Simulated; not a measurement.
# TiAl: response to strain

Consider TiAl (space group P4/mmm, No. 123; a = 2.8127 Å, c = 4.0616 Å; relaxed with 0.1 eV smearing). Axes: x, y, z lie along a, b, c of the conventional cell.

Strains are applied to the cell and any free atomic positions relax; under biaxial strain the out-of-plane vector relaxes too.

Computed with r2SCAN (PAW, scalar-relativistic without spin-orbit coupling).

Candidates:
(a) biaxial strain +0.50 %, plane normal [001], relaxed out of plane
(b) biaxial strain +2.50 %, plane normal [001], relaxed out of plane
(c) biaxial strain +1.00 %, plane normal [001], relaxed out of plane
(d) biaxial strain +2.00 %, plane normal [001], relaxed out of plane
(e) biaxial strain +1.50 %, plane normal [001], relaxed out of plane

### Question
Order them by out-of-plane strain, highest first.

### Answer
(a) biaxial strain +0.50 %, plane normal [001], relaxed out of plane (-0.48 %), (c) biaxial strain +1.00 %, plane normal [001], relaxed out of plane (-0.97 %), (e) biaxial strain +1.50 %, plane normal [001], relaxed out of plane (-1.48 %), (d) biaxial strain +2.00 %, plane normal [001], relaxed out of plane (-2.02 %), (b) biaxial strain +2.50 %, plane normal [001], relaxed out of plane (-2.59 %)

Stability against distortions was not tested. All final runs are without spin polarisation.
